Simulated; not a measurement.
Band gap of LaTiO₂N (Pmma, No. 51, 10 atoms in the cell; start mp-1178120) at several levels of theory

No measured value is used here.

```tsv
level (code)	value (eV)	cell (Å³/atom)
LDA	0.68	11.77
PBEsol+SOC	0.73 (direct)	12.06
r²SCAN+SOC	1.09 (direct)	12.06
r²SCAN+rVV10	[?]	12.19
```

Q: Some entries are withheld; supply them.

A: 
- r²SCAN+rVV10, value (eV): 1.11

Computed values are for a static lattice. Spin–orbit coupling is included only where a level's name says +SOC; with heavier elements it mostly lowers gaps and can invert bands.  PBEsol+SOC, r²SCAN+SOC: the gap is read on the k mesh or supercell of the run alone and can be too large. Values are at the level's own relaxed cell; PBEsol+SOC at the PBEsol cell; r²SCAN+SOC at the PBEsol cell. Cutoffs and k meshes differ between the levels. The program's density-functional and Hartree–Fock values are scalar-relativistic unless marked +SOC, with PAW data made under PBE.

A start named mp-… is a Materials Project structure, which need not be a measured phase.
